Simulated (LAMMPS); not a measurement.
LAMMPS 22 Jul 2025, classical MD, analytic bond-order potential (GaAs.bop.table): GaAs, 1000 atoms.

```
Quantity                                                                                          Result
-----------------------------------------------  -------------------------------------------------------
task                                                                                             MD, nve
potential                                                  analytic bond-order potential, GaAs.bop.table
copies of the repeat unit                                                                          5×5×5
shape (slab and sphere leave vacuum in the box)                                                     bulk
steps                                                                                                400
timestep                                                                                            1 fs
thermo                                                                                                50
newton                                                                                      on (default)
atom_modify sort (bins of 2 Å where set)                                                  1000 (default)
comm_style                                                                               brick (default)
box                                                                                 28.3 × 28.3 × 28.3 Å
start                                            generated zinc blende lattice, warmed in an untimed run
```

All runs start from one configuration, warmed at this fixed volume for 300 steps under a thermostat at 900 K. The run at a skin of 2 Å has a mean temperature of 924 K and a mean pressure of 1.8 GPa.

Single runs; times are not shown.

With neigh_modify every 1 delay 0 check yes, skins of 0.1, 0.3, 0.5, 1, 1.5, 2, 3 Å were run. Further schedules:
- skin 1 Å, every 10 delay 0 check yes
- skin 1 Å, every 100 delay 0 check no
- skin 2 Å, every 100 delay 0 check no
- skin 2 Å, every 1 delay 10 check yes
- skin 1 Å, every 20 delay 0 check no
- skin 2 Å, every 20 delay 0 check no
- skin 0.3 Å, every 1 delay 10 check yes

A schedule rebuilds too seldom if it shows a dangerous build, rebuilds less often than the check at every step does at that skin, or fails.

Name the settings that rebuild less often than the motion of the atoms asks.

With the check at every step the rebuilds are 97 at 0.1 Å, 34 at 0.3 Å, 20 at 0.5 Å, 9 at 1 Å, 4 at 1.5 Å, 1 at 2 Å, 0 at 3 Å. Too seldom: skin 1 Å, every 100 delay 0 check no (4 rebuilds against 9) and, barely, skin 1 Å, every 10 delay 0 check yes (8 against 9, with no dangerous build counted).

```
setting                                 rebuilds  dangerous builds  list entries an atom  change of the total energy (meV/atom)
--------------------------------------  --------  ----------------  --------------------  -------------------------------------
skin 0.1 Å, every 1 delay 0 check yes         97                 —                  4.72                                −0.0022
skin 0.3 Å, every 1 delay 0 check yes         34                 —                  9.02                                −0.0022
skin 0.5 Å, every 1 delay 0 check yes         20                 —                  14.6                                −0.0022
skin 1 Å, every 1 delay 0 check yes            9                 —                  22.3                                −0.0022
skin 1.5 Å, every 1 delay 0 check yes          4                 —                  28.0                                −0.0022
skin 2 Å, every 1 delay 0 check yes            1                 —                  31.3                                −0.0022
skin 3 Å, every 1 delay 0 check yes            0                 —                  47.6                                −0.0022
skin 1 Å, every 10 delay 0 check yes           8                 0                  22.3                                −0.0022
skin 1 Å, every 100 delay 0 check no           4       not counted                  22.2                                −0.0022
skin 2 Å, every 100 delay 0 check no           4       not counted                  31.3                                −0.0022
skin 2 Å, every 1 delay 10 check yes           1                 0                  31.3                                −0.0022
skin 1 Å, every 20 delay 0 check no           20       not counted                  22.2                                −0.0022
skin 2 Å, every 20 delay 0 check no           20       not counted                  31.3                                −0.0022
skin 0.3 Å, every 1 delay 10 check yes        34                 0                  9.02                                −0.0022
```

Where the energy changes as in the checked runs, the late rebuilds cost nothing that shows in this run. List entries are as LAMMPS prints them (Ave neighs/atom).
